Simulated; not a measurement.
A computed series for BaTiO3: carrier doping

Consider BaTiO$_{3}$ (space group R3m, No. 160).

Space group R3m, hexagonal axes (No. 160); a = b = 5.6346 Å, c = 6.9250 Å, α = β = 90.00°, γ = 120.00°

```tsv
atom	site	symmetry	x	y	z
Ba	3a	3m	0.0000	0.0000	0.0004
Ti	3a	3m	0.0000	0.0000	0.5115
O	9b	.m	0.1688	0.3375	0.3197
```
(The calculation used a cell of 5 atoms; values per cell refer to that cell.)

Carriers are added at fixed cell with a uniform background; the Fermi–Dirac width is that of 300 K.

Level of theory: PBEsol, no spin-orbit coupling.

Notes on the quantities. Fermi level from band edge: Fermi level relative to the doped band's edge (positive inside the band; to 0.05 eV).

```csv
change,gap between the host's bands,Fermi level from band edge,largest internal atomic displacement,gap character
undoped,2.32 eV,–,–,"indirect, T → Γ"
electrons 2.0×10^21 cm⁻³,1.94 eV,+0.20 eV,0.115 Å,"indirect, T → Γ"
electrons 3.0×10^21 cm⁻³,2.01 eV,+0.25 eV,0.119 Å,"indirect, T → Γ"
electrons 1.0×10^22 cm⁻³,2.55 eV,+0.65 eV,0.119 Å,"indirect, T → Γ"
electrons 2.0×10^22 cm⁻³,3.16 eV,+1.10 eV,0.119 Å,direct at Γ
holes 2.0×10^21 cm⁻³,2.31 eV,+0.10 eV,–,"indirect, T → Γ"
holes 3.0×10^21 cm⁻³,2.30 eV,+0.10 eV,0.012 Å,"indirect, T → Γ"
holes 1.0×10^22 cm⁻³,2.23 eV,+0.25 eV,0.052 Å,"indirect, H₂ → Γ"
holes 2.0×10^22 cm⁻³,2.28 eV,+0.35 eV,0.120 Å,"indirect, T → Γ"
```

Charged cell with a jellium background: band edges are those of the host's band count, energies are not comparable with the neutral cell, and many-body gap narrowing is missing. No phonon test of stability was made. All final runs are without spin polarisation. This is not the structure that BaTiO3 has at room temperature and ambient pressure. Labels are those of the standard path for the cell's own space group.
